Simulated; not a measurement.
# Yb under a change: Ca on a Yb site, symmetric start

The reference is a 12-atom supercell of Yb in the fcc (Cu type) structure (space group Fm-3m, No. 225; a = 5.067 Å) at its relaxed geometry.

Modification: a neutral Ca on a Yb site, symmetric start, atoms relaxed at fixed cell.

All numbers come from PBEsol (PAW, spin-orbit coupling left out), earlier PAW set. Settings: 6×4×6 k-points, 0.05 eV Fermi–Dirac smearing.

```yaml
pressure: 0.5 GPa (base 0.0 GPa)
largest_displacement_of_a_host_atom_from_its_site_in_the_perfect_cell: 0.03 Å
mean_distance_from_the_defect_site_to_its_nearest_host_atoms: 6.80 bohr (base 6.77 bohr)
```

Final structure:

```xyz
12
Lattice="0.0000 5.0668 5.0668 5.0668 -5.0668 5.0668 5.0668 5.0668 0.0000" Properties=species:S:1:pos:R:3 pbc="T T T"
Ca     0.0000     0.0000     0.0000
Yb     2.5334     2.5334     0.0000
Yb     2.5523    -0.0025     2.5523
Yb     5.0692     2.5145     2.5523
Yb     5.0766    -0.0098     5.0766
Yb     7.5813     2.5523     5.0643
Yb     0.0000     2.5334     2.5334
Yb     2.5334     5.0668     2.5334
Yb     2.5523     2.5145     5.0692
Yb     5.0570     5.0766     5.0570
Yb     5.0643     2.5523     7.5813
Yb     7.5813     5.0692     7.5813
```

Other magnetic orders, which the real material may have, were not ruled out. The state of the 4f shell was not checked for lower solutions. In so small a cell the defect repeats every few ångströms: this is an ordered compound, not a dilute defect. The defect started on the symmetric site and kept its symmetry, so it may sit on a saddle. Starting moments died away, wholly or in part, for Ca on a Yb site and the base; another magnetic solution may exist. Spin-polarised in the final run: Ca on a Yb site; the other runs are not. The defect cell was run with spin polarisation allowed and ended non-magnetic, with no moment on any site.
